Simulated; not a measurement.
Starting geometry of a relaxation of a model of amorphous Si₃₀N₄₀Co, as a machine-learned potential (CHGNet) left it. It is a model cell: composition and starting density were chosen by hand, and all elements were melted together.

```yaml
crystal:
  lattice:
    - [9.28230, 0.00000, 0.00000]
    - [0.00000, 9.28230, 0.00000]
    - [0.00000, 0.00000, 9.28230]
  atoms:
    - { symbol: Si, position: [0.43813, 0.90499, 0.26680] }
    - { symbol: Si, position: [0.64850, 0.40981, 0.21077] }
    - { symbol: Si, position: [0.86935, 0.79780, 0.60537] }
    - { symbol: Si, position: [0.92272, 0.43883, 0.04079] }
    - { symbol: Si, position: [0.14884, 0.42411, 0.26443] }
    - { symbol: Si, position: [0.21528, 0.12544, 0.36335] }
    - { symbol: Si, position: [0.71273, 0.67879, 0.04117] }
    - { symbol: Si, position: [0.74658, 0.27437, 0.58497] }
    - { symbol: Si, position: [0.91330, 0.23548, 0.29407] }
    - { symbol: Si, position: [0.78091, 0.53547, 0.75566] }
    - { symbol: Si, position: [0.11589, 0.02346, 0.67342] }
    - { symbol: Si, position: [0.22156, 0.63595, 0.38818] }
    - { symbol: Si, position: [0.67771, 0.55800, 0.50651] }
    - { symbol: Si, position: [0.98482, 0.30001, 0.76611] }
    - { symbol: Si, position: [0.90737, 0.97015, 0.09138] }
    - { symbol: Si, position: [0.17262, 0.63212, 0.66983] }
    - { symbol: Si, position: [0.43749, 0.29816, 0.91511] }
    - { symbol: Si, position: [0.44469, 0.05787, 0.79199] }
    - { symbol: Si, position: [0.78140, 0.03791, 0.80385] }
    - { symbol: Si, position: [0.27788, 0.29686, 0.63102] }
    - { symbol: Si, position: [0.50925, 0.27111, 0.39062] }
    - { symbol: Si, position: [0.30989, 0.88729, 0.55368] }
    - { symbol: Si, position: [0.40212, 0.58801, 0.12068] }
    - { symbol: Si, position: [0.76239, 0.92434, 0.30025] }
    - { symbol: Si, position: [0.95758, 0.49735, 0.51020] }
    - { symbol: Si, position: [0.19875, 0.48053, 0.88401] }
    - { symbol: Si, position: [0.61297, 0.98704, 0.54263] }
    - { symbol: Si, position: [0.60441, 0.10216, 0.09343] }
    - { symbol: Si, position: [0.19615, 0.86458, 0.16575] }
    - { symbol: Si, position: [0.94813, 0.66524, 0.26339] }
    - { symbol: N, position: [0.83560, 0.59490, 0.39714] }
    - { symbol: N, position: [0.28982, 0.01206, 0.23747] }
    - { symbol: N, position: [0.16296, 0.99617, 0.49453] }
    - { symbol: N, position: [0.54988, 0.24913, 0.20254] }
    - { symbol: N, position: [0.10818, 0.75914, 0.29471] }
    - { symbol: N, position: [0.29549, 0.70432, 0.54430] }
    - { symbol: N, position: [0.46647, 0.90938, 0.45775] }
    - { symbol: N, position: [0.16387, 0.65970, 0.85641] }
    - { symbol: N, position: [0.33289, 0.24933, 0.45294] }
    - { symbol: N, position: [0.76871, 0.90062, 0.48024] }
    - { symbol: N, position: [0.07364, 0.92328, 0.03918] }
    - { symbol: N, position: [0.76713, 0.04205, 0.98949] }
    - { symbol: N, position: [0.41403, 0.23694, 0.74249] }
    - { symbol: N, position: [0.66423, 0.43056, 0.65144] }
    - { symbol: N, position: [0.58883, 0.56815, 0.12380] }
    - { symbol: N, position: [0.58917, 0.44181, 0.38545] }
    - { symbol: N, position: [0.93935, 0.93774, 0.73356] }
    - { symbol: N, position: [0.60327, 0.95886, 0.21185] }
    - { symbol: N, position: [0.80761, 0.55268, 0.94038] }
    - { symbol: N, position: [0.46820, 0.11868, 0.96936] }
    - { symbol: N, position: [0.05162, 0.36043, 0.93180] }
    - { symbol: N, position: [0.24757, 0.46191, 0.70436] }
    - { symbol: N, position: [0.81764, 0.33934, 0.16112] }
    - { symbol: N, position: [0.88430, 0.05429, 0.25453] }
    - { symbol: N, position: [0.35346, 0.44863, 0.98776] }
    - { symbol: N, position: [0.01709, 0.69469, 0.58630] }
    - { symbol: N, position: [0.72730, 0.68710, 0.65912] }
    - { symbol: N, position: [0.82700, 0.78732, 0.16863] }
    - { symbol: N, position: [0.82440, 0.20520, 0.74319] }
    - { symbol: N, position: [0.12103, 0.48680, 0.43450] }
    - { symbol: N, position: [0.88264, 0.31093, 0.46146] }
    - { symbol: N, position: [0.94089, 0.46288, 0.69352] }
    - { symbol: N, position: [0.62223, 0.16625, 0.49716] }
    - { symbol: N, position: [0.29557, 0.95566, 0.73167] }
    - { symbol: N, position: [0.61111, 0.98594, 0.73136] }
    - { symbol: N, position: [0.30895, 0.52137, 0.26343] }
    - { symbol: N, position: [0.11992, 0.20544, 0.68618] }
    - { symbol: N, position: [0.10133, 0.24395, 0.26519] }
    - { symbol: N, position: [0.36657, 0.77510, 0.13957] }
    - { symbol: N, position: [0.02603, 0.53101, 0.15879] }
    - { symbol: Co, position: [0.03821, 0.80860, 0.87443] }
```

All values below come from PBE, scalar-relativistic without spin-orbit coupling (plane waves to 420 eV, PAW). Sampling: the zone centre alone; Fermi-Dirac width 0.01 eV; collinear spin, started from moments on atoms; no Hubbard U, moments started parallel, and no other order was tried (at the end a net moment of 3.0 μB, with unpaired spins of both signs, a broken-symmetry state; no other order was tried). The cell may change its shape at fixed volume.

Neighbours within Si-Si 2.60 Å, Si-N 2.14 Å, Si-Co 2.61 Å, N-N 1.70 Å, N-Co 2.36 Å, Co-Co 2.77 Å count as bonded. Two cations that share two anions don't count as bonded, nor two that share one unless they lie closer than Si-Si 2.38 Å, Si-Co 2.54 Å, Co-Co 2.70 Å.

### Question
What does the relaxation do?

### Answer
The energy falls by 21 meV/atom in 20 steps, and the largest force component goes from 1.18 to 0.017 eV/Å. The run converged. Stress components of up to 4.0 GPa stay. Mean coordination at one set of cut-offs (metal atoms count anions alone where O, N, F or Cl are present): Si 3.97 to 3.93, N 3.05 to 3.08, Co 3.00 to 5.00.

### Question
How do the atoms move (Å, apart from the cell's own change and a common shift)?

### Answer

```tsv
atom	dx	dy	dz
Co71	0.60	0.38	-0.32
N56	0.23	0.46	0.33
Si25	-0.09	-0.30	-0.12
N47	-0.18	0.21	-0.07
Si11	-0.19	0.00	-0.14
N59	-0.11	0.18	0.08
Si17	0.17	0.01	0.07
N38	0.18	0.03	0.03
Si19	-0.09	0.15	0.00
N61	-0.08	-0.13	-0.06
N43	-0.10	-0.05	0.12
N67	-0.09	-0.01	-0.12
N69	-0.02	-0.10	0.10
N36	0.12	-0.07	0.00
Si9	-0.03	-0.07	-0.11
N62	0.02	0.06	-0.11
Si15	0.01	-0.11	-0.05
Si3	0.01	0.09	0.07
N31	0.05	-0.01	0.10
N34	0.06	-0.05	0.08
N44	-0.01	0.10	-0.04
Si16	0.10	0.02	0.03
N58	0.04	-0.08	0.05
Si18	-0.08	-0.04	0.05
N60	-0.07	0.06	-0.03
Si14	-0.02	0.07	-0.06
Si30	0.05	-0.04	0.07
Si23	0.00	-0.08	0.04
N41	0.02	-0.09	-0.02
Si7	-0.08	0.02	0.03
N52	-0.06	-0.04	-0.05
Si10	0.02	0.08	-0.01
Si8	-0.07	0.03	0.03
N66	0.01	-0.08	0.02
N51	-0.01	0.04	-0.07
N49	0.03	0.08	-0.01
N65	-0.05	0.06	-0.03
N33	-0.03	-0.02	-0.07
Si20	-0.02	-0.07	0.03
Si28	0.01	-0.07	0.03
N53	0.01	-0.01	-0.08
N54	-0.01	-0.07	-0.03
N64	-0.07	-0.03	-0.02
N45	0.02	-0.04	0.06
N50	0.00	-0.06	0.04
Si29	-0.03	-0.06	0.02
Si22	-0.05	-0.05	-0.02
N35	0.03	-0.01	0.07
Si24	0.02	-0.06	0.01
N57	0.04	0.05	0.01
N37	-0.06	0.03	-0.01
N40	-0.04	-0.04	-0.01
Si13	-0.01	0.05	0.03
N63	-0.04	0.01	0.04
N39	-0.02	-0.05	0.02
Si5	0.00	-0.05	-0.03
N48	0.00	-0.04	0.04
N70	0.01	-0.05	0.00
Si12	0.04	-0.02	0.02
Si4	0.00	0.01	-0.04
Si21	-0.02	0.02	0.04
N32	-0.01	-0.04	-0.01
Si2	0.01	-0.04	0.00
Si27	-0.04	0.01	-0.01
N46	0.00	0.04	0.01
N68	-0.02	-0.03	-0.01
Si6	-0.02	-0.03	0.00
N42	0.01	-0.03	0.00
Si26	0.01	0.02	-0.01
Si1	0.00	-0.03	0.01
N55	-0.01	0.00	0.00
```
